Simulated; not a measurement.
```
CELL_PARAMETERS angstrom
      7.74146     0.00000     0.00000
      0.00000     6.70079    -0.00030
      0.00000    -0.00028     6.34600
ATOMIC_POSITIONS crystal
  Zn 0.00849 0.33850 0.00373
  Zn 0.49151 0.33850 0.00373
  Zn 0.25000 0.83612 0.00312
  Zn 0.75000 0.82030 0.00412
  Zn 0.25000 0.16666 0.50207
  Zn 0.75000 0.16628 0.48506
  Zn 0.49896 0.66682 0.50240
  Zn 0.00104 0.66682 0.50240
  S  0.00260 0.33496 0.37506
  S  0.49740 0.33496 0.37506
  S  0.25000 0.83427 0.37648
  S  0.75000 0.82878 0.37555
  S  0.25000 0.16619 0.87469
  Se 0.75000 0.16601 0.87356
  S  0.49672 0.66741 0.87550
  S  0.00328 0.66741 0.87550
```

The mixing enthalpy is taken against the end members in the wurtzite type (which need not be the stable form of ZnS and ZnSe), relaxed in the same cell and mesh.

Computed with PBE (plane waves to 420 eV, PAW). No spin–orbit coupling; PBE gaps are too small against experiment. Its k-point mesh 3×4×4, Fermi–Dirac width 0.01 eV.

### Question
Give the composition and order of this alloy cell, and its volume, bond lengths, mixing enthalpy and gap.

### Answer
A 16-atom cell of Zn(S,Se) started in the wurtzite structure, site fractions S 0.875, Se 0.125, short-range order -0.14 among the nearest mixed sites (0 is random, a negative value favours unlike neighbours), space group Pm at the end.
```
Quantity                                                                                                Value
----------------------------------------------------------  -------------------------------------------------
volume per atom                                                                                      20.57 Å³
S–Zn bonds (within 1.22 times the sum of covalent radii)         2.361 Å on average, from 2.345 to 2.369 (28)
Se–Zn bonds (within 1.22 times the sum of covalent radii)         2.458 Å on average, from 2.454 to 2.465 (4)
mixing enthalpy per site of the mixed sublattice                                                        7 meV
departure of the mean lattice parameter from Vegard's line  under 0.15 %, inside the noise of the relaxations
PBE gap over the mesh and listed points off it                                                        1.92 eV
```
